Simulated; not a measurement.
The starting structures come from a database of crystals and need not be the phases stable at ambient conditions.

 Where the default PAW files enter, the runs use the earlier of the program's two default sets.

Consider the following.

```xyz
10
Lattice="5.3790 0.0000 0.0000 2.6895 5.0115 0.0000 2.6895 1.4434 4.4291" Properties=species:S:1:pos:R:3 pbc="T T T"
Zn     5.3790     5.0560     1.6187
Zn     5.3790     1.3989     2.8105
Sn     2.6895     2.9734     0.6642
Sn     8.0685     3.4815     3.7649
O      6.2238     3.8028     0.2214
O      4.5343     2.6521     4.2077
O      6.4434     4.8274     3.3655
O      4.3146     1.6275     1.0637
O      3.4699     4.3740     1.9743
O      7.2882     2.0809     2.4548
```

Space group of this cell: R-3. The cell is taken as given; by PBEsol its mean pressure is -7.0 GPa.

Calculation: PBEsol (plane waves, PAW).

The current runs along the normal of the first two printed vectors; no spin-orbit coupling. Scaled by the factor s: the length along the current (ions clamped). The meshes follow the cell: 8×6×8 and 6×6 across at s = 0.97, 8×8×8 and 6×6 across at s = 1.00, 8×6×8 and 6×6 across at s = 1.03.

```tsv
s	mean pressure (GPa)	slowest mid-gap decay constant κ (1/Å)
0.97	-1.6	0.151
1.00	-7.0	0.138
1.03	-11.2	?
```

Q: Take the slope of the slowest mid-gap decay constant κ against ln s from the two given rows, extrapolate to s = 1.03, and say what the run there gives.

A: Slope = (0.151 − 0.138) / ln 0.97 = -0.427 1/Å. The line gives 0.138 + (-0.427) × ln 1.03 = 0.125 1/Å. The run gives 0.123 1/Å, 0.002 1/Å under the line, 19 % of the predicted step.
